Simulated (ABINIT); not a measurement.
**A short convergence ladder for BN (P3m1, 4 atoms in the cell)**

```yaml
crystal:
  lattice:
    - [1.24574, -2.15768, 0.00000]
    - [1.24574, 2.15768, 0.00000]
    - [0.00000, 0.00000, 6.62670]
  atoms:
    - { symbol: B, position: [0.33333, 0.66667, 0.25755] }
    - { symbol: B, position: [0.66667, 0.33333, 0.75000] }
    - { symbol: N, position: [0.66667, 0.33333, 0.25000] }
    - { symbol: N, position: [0.33333, 0.66667, 0.75000] }
```

Base method: PBE, norm-conserving pseudopotentials (PseudoDojo nc-sr-05 PBE standard) (plane waves; ABINIT).

Base settings: pseudos = [B.upf, N.upf]; ecut = 1143 eV; occopt = 3; tsmear = 0.01 eV; ngkpt = 7 7 2; nshiftk = 1; shiftk = 0 0 0; potentials = PseudoDojo nc-sr-05 PBE standard; nband = 13; kptopt = 1.

**The width of Fermi-Dirac smearing**

The mesh stays at the base's, so the ladder's end is converged at best in this setting alone.

This BN is an insulator, with a gap of about 4.5 eV on this mesh. Narrow widths therefore leave its bands full or empty, and the free energy stops moving.

Only the free energy is tabulated; pressure and forces also stay put at narrow widths.

```csv
tsmear,free energy less the last step's (meV/atom)
0.5 eV,-1.46
0.2 eV,0.00
0.1 eV,0.00
0.02 eV,0.00
```

Widest tsmear that holds the free energy within 0.5 meV/atom of the last step, with all finer ones: 0.2 eV; the step before is off by 1.5 meV/atom.

On the base run: the starting cell has typed, rounded lattice constants, without a prior relaxation at this level. Its lattice was rescaled by up to half a per cent. One atom was moved a little off its site on purpose. In the base run, with a pressure of about 7 GPa the cell is away from its equilibrium volume at this level.

Left out of this page: 1 run of the series failed or unconverged.
